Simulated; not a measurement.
# SnO₂ (Pbcn, No. 60, 36 atoms in the cell; start mp-555487; a measured phase of this formula has another space group)

Computed with PBEsol (plane waves, PAW).

Run with plane-wave cutoff 520 eV, 6×6×2 k mesh (along the axes of the cell as run), Fermi–Dirac smearing 0.01 eV, scalar-relativistic PAW data made under PBE.

Cell (relaxed at this level):

SnO$_{2}$ has the orthorhombic space group Pbcn (No. 60), Pearson symbol oP36. Conventional cell: a = 4.728 Å, b = 5.771 Å, c = 15.946 Å, α = β = γ = 90.00°. Sn1 on 8d is coordinated by 6 O at 2.066–2.077 Å (octahedral). Sn2 on 4c sees 6 O at 2.037–2.103 Å (octahedral). O1 on 8d is coordinated by 3 Sn at 2.066–2.076 Å (trigonal planar). O2 on 8d is coordinated by 3 Sn at 2.037–2.103 Å (trigonal planar). O3 on 8d sees 3 Sn at 2.066–2.071 Å (trigonal planar). (Neighbours: up to the widest gap in distance over summed covalent radii, below 1.35, at either atom; cation-cation and far metal-metal contacts left out.)

* **band gap**: 1.15 eV (on the SCF k mesh)

Note: the relaxation could not lower the start's symmetry, so the cell can be a saddle point above a distorted one.

Spin–orbit coupling is not included.

Computed values are for the static lattice.

Cost on a shared machine: roughly 23 core-minutes.

A start named mp-… is a Materials Project structure, which need not be a measured phase.

The program is a quantum-chemistry and plane-wave code.
